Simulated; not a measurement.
Bader charge of Sn (e)

Cell A: SnO (P4/nmm), 4 atoms in the cell, k-point mesh 10×10×8 on the run's own vectors. Conventional cell: a = b = 3.8369 Å, c = 4.7605 Å, α = β = γ = 90.00°.

Cell B: SnO2 (rutile, P4₂/mnm), 6 atoms in the cell, k-point mesh 10×8×8 on the run's own vectors. Conventional cell: a = b = 4.793 Å, c = 3.230 Å, α = β = γ = 90.00°.

Computed with an electronic-structure code (plane waves, PAW), the program's default PAW set, cutoff 420 eV, 500 eV for r2SCAN. The structures are at rest with PBE+D3(BJ); other levels are single points on them. Neutral cells; Fermi-Dirac smearing of at most 0.05 eV in the solids, energies taken to zero width. The lattices are those relaxed with PBE+D3(BJ), so at other levels the solids can be strained, which adds to the spread. No structure search was made; lower ones may exist. The runs are scalar-relativistic, without spin-orbit coupling. A dispersion term ran beside these levels; it doesn't touch the electrons. Electrons of density maxima off the nuclei are shared among the atoms. Mean over the atoms, with the range where they differ; positive means electrons lost.

```csv
system,PBE,r2SCAN
A,1.27,(withheld)
B,2.48,2.61
```

Question: What belongs in the gaps?

Answer: 
- A, r2SCAN: 1.33

The program is a first-principles code.
